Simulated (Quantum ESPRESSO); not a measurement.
Quantum ESPRESSO run on BaGe3 (I4/mmm, 16 atoms in the cell): self-consistent single point

Computed with PBEsol, PSlibrary PAW (PBE) pseudopotentials (plane waves; Quantum ESPRESSO).

This input was run:

```fortran
&CONTROL
 calculation = 'scf'
 outdir = './tmp/'
 pseudo_dir = './'
 tprnfor = .true.
 tstress = .true.
/
&SYSTEM
 ibrav = 0
 nat = 16
 ntyp = 2
 ecutwfc = 45
 ecutrho = 270
 occupations = 'smearing'
 smearing = 'mp'
 degauss = 0.0147
 input_dft = 'pbesol'
/
&ELECTRONS
 conv_thr = 1e-10
 mixing_beta = 0.7
/
ATOMIC_SPECIES
Ba   137.3270  Ba.pbe-spn-kjpaw_psl.1.0.0.UPF
Ge    72.6300  Ge.pbe-n-kjpaw_psl.1.0.0.UPF
ATOMIC_POSITIONS {angstrom}
Ba    0.0000000000    0.0000000000   10.6846414740
Ba    0.0000000000    0.0000000000    2.2476285260
Ba    3.9627000000    0.0000000000    3.2330675000
Ba    0.0000000000    3.9627000000    3.2330675000
Ge    0.0000000000    2.6947945080    0.0000000000
Ge    0.0000000000    5.2306054920    0.0000000000
Ge    5.2306054920    0.0000000000    0.0000000000
Ge    2.6947945080    0.0000000000    0.0000000000
Ge    2.5232095980    2.5232095980   -1.2669744919
Ge    1.4394904020    1.4394904020    7.7331094919
Ge    1.4394904020   -1.4394904020    5.1991605081
Ge   -1.4394904020    1.4394904020    7.7331094919
Ge    1.4394904020    1.4394904020    5.1991605081
Ge    2.5232095980    2.5232095980    1.2669744919
Ge   -1.4394904020    1.4394904020    5.1991605081
Ge    1.4394904020   -1.4394904020    7.7331094919
K_POINTS {automatic}
4 4 4  0 0 0
CELL_PARAMETERS {bohr}
  -7.4884177140     7.4884177140    12.2192242349
   7.4884177140    -7.4884177140    12.2192242349
   7.4884177140     7.4884177140   -12.2192242349
```

Output (repeated stretches shortened):

```
     file Ba.pbe-spn-kjpaw_psl.1.0.0.UPF: wavefunction(s)  5S 6S renormalized

     Message from routine setup:
     using ibrav=0 with symmetry is DISCOURAGED, use correct ibrav instead
     G-vector sticks info
     --------------------
     sticks:   dense  smooth     PW     G-vecs:    dense   smooth      PW
     Sum        5565    3717   1105               205335   111745   18357

     bravais-lattice index     =            0
     lattice parameter (alat)  =      16.1698  a.u.
     unit-cell volume          =    2740.8404 (a.u.)^3
     number of atoms/cell      =           16
     number of atomic types    =            2
     number of electrons       =        88.00
     number of Kohn-Sham states=           53
     kinetic-energy cutoff     =      45.0000  Ry
     charge density cutoff     =     270.0000  Ry
     scf convergence threshold =      1.0E-10
     mixing beta               =       0.7000
     number of iterations used =            8  plain     mixing
     Exchange-correlation= PBESOL
                           (   1   4  10   8   0   0   0)

     crystal axes: (cart. coord. in units of alat)
               a(1) = (  -0.463112   0.463112   0.755682 )
               a(2) = (   0.463112  -0.463112   0.755682 )
               a(3) = (   0.463112   0.463112  -0.755682 )

     reciprocal axes: (cart. coord. in units 2 pi/alat)
               b(1) = (  0.000000  1.079654  0.661654 )
               b(2) = (  1.079654  0.000000  0.661654 )
               b(3) = (  1.079654  1.079654  0.000000 )

     ./Ba.pbe-spn-kjpaw_psl.1.0.0.UPF
     Pseudo is Projector augmented-wave + core cor, Zval = 10.0
     Shape of augmentation charge: PSQ
     Using radial grid of 1251 points,  7 beta functions with:
     Q(r) pseudized with 0 coefficients

     ./Ge.pbe-n-kjpaw_psl.1.0.0.UPF
     Pseudo is Projector augmented-wave + core cor, Zval =  4.0
     Shape of augmentation charge: PSQ
   [... lines left out ...]
        k(    1) = (   0.0000000   0.0000000   0.0000000), wk =   0.0312500
        k(    2) = (   0.2699134   0.2699134   0.0000000), wk =   0.1250000
        k(    3) = (  -0.5398268  -0.5398268   0.0000000), wk =   0.0625000
        k(    4) = (   0.2699134   0.0000000   0.1654135), wk =   0.2500000
        k(    5) = (   0.5398268   0.2699134   0.1654135), wk =   0.5000000
        k(    6) = (  -0.5398268   0.0000000  -0.3308269), wk =   0.1250000
        k(    7) = (  -0.2699134   0.2699134  -0.3308269), wk =   0.2500000
        k(    8) = (   0.5398268   0.5398268   0.3308269), wk =   0.0625000
        k(    9) = (   0.0000000   0.0000000   0.3308269), wk =   0.0625000
        k(   10) = (  -1.0796536  -0.2699134  -0.1654135), wk =   0.2500000
        k(   11) = (   0.0000000   0.5398268   0.0000000), wk =   0.1250000
        k(   12) = (  -0.8097402  -0.2699134   0.0000000), wk =   0.1250000
        k(   13) = (  -1.0796536  -1.0796536  -0.6616539), wk =   0.0312500

     Dense  grid:   205335 G-vectors     FFT dimensions: (  90,  90,  90)

     Smooth grid:   111745 G-vectors     FFT dimensions: (  72,  72,  72)

     Initial potential from superposition of free atoms

     starting charge      87.9245, renormalised to      88.0000
     Self-consistent Calculation

     iteration #  1     ecut=    45.00 Ry     beta= 0.70
     Davidson diagonalization with overlap
     ethr =  1.00E-02,  avg # of iterations =  4.9

     Threshold (ethr) on eigenvalues was too large:
     Diagonalizing with lowered threshold

     Davidson diagonalization with overlap
     c_bands:  2 eigenvalues not converged
     ethr =  1.79E-04,  avg # of iterations =  8.8

     total energy              =   -3652.53358241 Ry
     estimated scf accuracy    <       0.12914355 Ry

     iteration #  2     ecut=    45.00 Ry     beta= 0.70
     Davidson diagonalization with overlap
     ethr =  1.47E-04,  avg # of iterations =  3.4

     total energy              =   -3652.53073119 Ry
     estimated scf accuracy    <       0.09170665 Ry

     iteration #  3     ecut=    45.00 Ry     beta= 0.70
     Davidson diagonalization with overlap
     ethr =  1.04E-04,  avg # of iterations =  2.5

     total energy              =   -3652.55388409 Ry
     estimated scf accuracy    <       0.02846279 Ry

   [... 13 blocks of this kind left out ...]

     iteration # 17     ecut=    45.00 Ry     beta= 0.70
     Davidson diagonalization with overlap
     ethr =  3.71E-12,  avg # of iterations =  1.5

     total energy              =   -3652.55933569 Ry
     estimated scf accuracy    <          5.6E-10 Ry

     iteration # 18     ecut=    45.00 Ry     beta= 0.70
     Davidson diagonalization with overlap
     ethr =  6.42E-13,  avg # of iterations =  3.6
     End of self-consistent calculation

          k = 0.0000 0.0000 0.0000 ( 13955 PWs)   bands (ev):

   -20.3405 -20.3268 -20.0139 -20.0100  -5.8736  -5.8736  -5.7723  -5.7723
    -5.7057  -5.5941  -5.4419  -5.3374  -5.2104  -5.2104  -5.1466  -5.1466
    -4.0119  -2.2249  -2.2249  -1.3237  -0.7646  -0.3081  -0.3064   1.0134
     1.0134   1.2130   1.2130   2.6365   3.8168   4.1573   4.6942   4.8224
     5.6021   5.7930   5.7930   5.8032   5.8032   6.0069   6.4818   6.6616
     6.6616   7.2822   7.3096   7.7388   7.7388   8.2796   8.7140   8.8449
     8.8449   9.2022   9.5882   9.6264   9.6565

          k = 0.2699 0.2699 0.0000 ( 13943 PWs)   bands (ev):

   -20.3375 -20.3270 -20.0145 -20.0127  -5.8070  -5.7768  -5.7660  -5.7572
    -5.7105  -5.5563  -5.4510  -5.3724  -5.3223  -5.2504  -5.2237  -5.2026
    -3.6964  -2.5242  -2.4301  -1.3383  -0.5767  -0.3366  -0.1225   0.7911
     0.9453   1.2717   2.0495   2.3455   4.0612   4.3253   4.3319   4.7533
     5.0251   5.2402   5.3680   5.7940   6.0136   6.2251   6.3313   6.3661
     6.5820   7.2232   7.2973   7.7864   8.1167   8.2125   8.2671   8.7753
     9.0717   9.5109   9.5399   9.5589   9.8666

   [... 11 blocks of this kind left out ...]

     the Fermi energy is     7.6212 ev

!    total energy              =   -3652.55933569 Ry
     estimated scf accuracy    <          4.7E-11 Ry
     smearing contrib. (-TS)   =      -0.00253843 Ry
     internal energy E=F+TS    =   -3652.55679726 Ry

     The total energy is F=E-TS. E is the sum of the following terms:
     one-electron contribution =      30.56279488 Ry
     hartree contribution      =      28.62795053 Ry
     xc contribution           =    -158.91743083 Ry
     ewald contribution        =    -280.47678180 Ry
     one-center paw contrib.   =   -3272.35333003 Ry

     convergence has been achieved in  18 iterations

     Forces acting on atoms (cartesian axes, Ry/au):

     atom    1 type  1   force =     0.00000000    0.00000000   -0.00065231
     atom    2 type  1   force =     0.00000000    0.00000000    0.00065231
     atom    3 type  1   force =     0.00000000    0.00000000    0.00000000
     atom    4 type  1   force =    -0.00000000   -0.00000000    0.00000000
     atom    5 type  2   force =    -0.00000000    0.00258205    0.00000000
     atom    6 type  2   force =     0.00000000   -0.00258205    0.00000000
     atom    7 type  2   force =    -0.00258205    0.00000000    0.00000000
     atom    8 type  2   force =     0.00258205    0.00000000    0.00000000
     atom    9 type  2   force =    -0.00002168   -0.00002168   -0.00805031
     atom   10 type  2   force =     0.00002168    0.00002168    0.00805031
     atom   11 type  2   force =     0.00002168   -0.00002168   -0.00805031
     atom   12 type  2   force =    -0.00002168    0.00002168    0.00805031
     atom   13 type  2   force =     0.00002168    0.00002168   -0.00805031
     atom   14 type  2   force =    -0.00002168   -0.00002168    0.00805031
     atom   15 type  2   force =    -0.00002168    0.00002168   -0.00805031
     atom   16 type  2   force =     0.00002168   -0.00002168    0.00805031

     Total force =     0.023366     Total SCF correction =     0.000008

          total   stress  (Ry/bohr**3)                   (kbar)     P=      -29.44
  -0.00022867  -0.00000000  -0.00000000          -33.64       -0.00       -0.00
  -0.00000000  -0.00022867  -0.00000000           -0.00      -33.64       -0.00
  -0.00000000  -0.00000000  -0.00014308           -0.00       -0.00      -21.05

   JOB DONE.
```

The run converged in 18 iterations.

The starting cell comes from a database of computed structures (which also holds hypothetical and non-ambient phases and stackings), without a prior relaxation at this level.

Cost on one core of a shared machine: roughly 10 min.
